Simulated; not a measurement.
# What tensor shear ε_xy = +0.89 % does to Ti

Consider Ti in the hcp (Mg type) structure (space group P6_3/mmc, No. 194; a = 2.9395 Å, c = 4.6539 Å; relaxed with 0.1 eV smearing). Axes: x lies along a and z along c of the hexagonal cell.

Modification: tensor shear ε_xy = +0.89 % (engineering shear γ = 0.0178), atoms relaxed at fixed cell.

All numbers come from Kohn–Sham DFT with the PBE functional, run with PAW and 420 eV plane waves, scalar-relativistic without spin-orbit coupling, earlier PAW set. k-mesh 23×23×13 (Γ-centred); smearing 0.1 eV (Fermi–Dirac).

| quantity | base | changed | shift |
|---|---|---|---|
| volume per atom | 17.41 Å³ | 17.41 Å³ | 0.00 Å³ |
| space group | P6_3/mmc (No. 194) | P2_1/m (No. 11) | – |
| shortest interatomic distance | 2.880 Å | 2.868 Å | -0.012 Å |
| energy relative to the base (free energy F) | 0 meV/atom | +0.6 meV/atom | +0.6 meV/atom |
| pressure (mean of the normal stresses, compression positive) | 0.0 GPa | 0.0 GPa | 0.0 GPa |
| band gap | zero | zero | – |
| largest internal atomic displacement | – | 0.020 Å | – |
| stress (xx, yy, zz, yz, xz, xy; compression positive) | – | (0.0, 0.0, 0.0, 0.0, 0.0, -0.6) GPa | – |

Final structure:

```xyz
2
Lattice="2.9395 0.0262 0.0000 -1.4471 2.5326 0.0000 0.0000 0.0000 4.6539" Properties=species:S:1:pos:R:3 pbc="T T T"
Ti    -0.0048     1.6974     3.4904
Ti     1.4972     0.8614     1.1635
```

The cells carry an imposed strain or load. Stability against distortions was not tested. All final runs are without spin polarisation.
